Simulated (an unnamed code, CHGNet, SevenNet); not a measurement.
## MgCl₂ (R-3m, No. 166): properties by level of theory

```tsv
level (code)	equilibrium lattice constant a (Å)	lattice parameter c (Å)
CHGNet 0.3.0 (CHGNet)	3.708	19.068
CHGNet-r²SCAN (CHGNet)	3.631	18.335
SevenNet-0 (SevenNet)	3.683	21.970
LDA (unnamed code)	3.568	17.097
r²SCAN-D4 (unnamed code)	3.630	17.694
```

Caveats: the cell moved over 20 % in volume from its start (SevenNet-0); the relaxation could not lower the start's symmetry, so the cell can be a saddle point above a distorted one (CHGNet 0.3.0, CHGNet-r²SCAN, SevenNet-0, LDA, r²SCAN-D4). The unnamed code's density-functional and Hartree–Fock values are scalar-relativistic unless marked +SOC, with PAW data made under PBE.

Static lattice: no zero-point or thermal effects.

The unnamed code is a first-principles code.
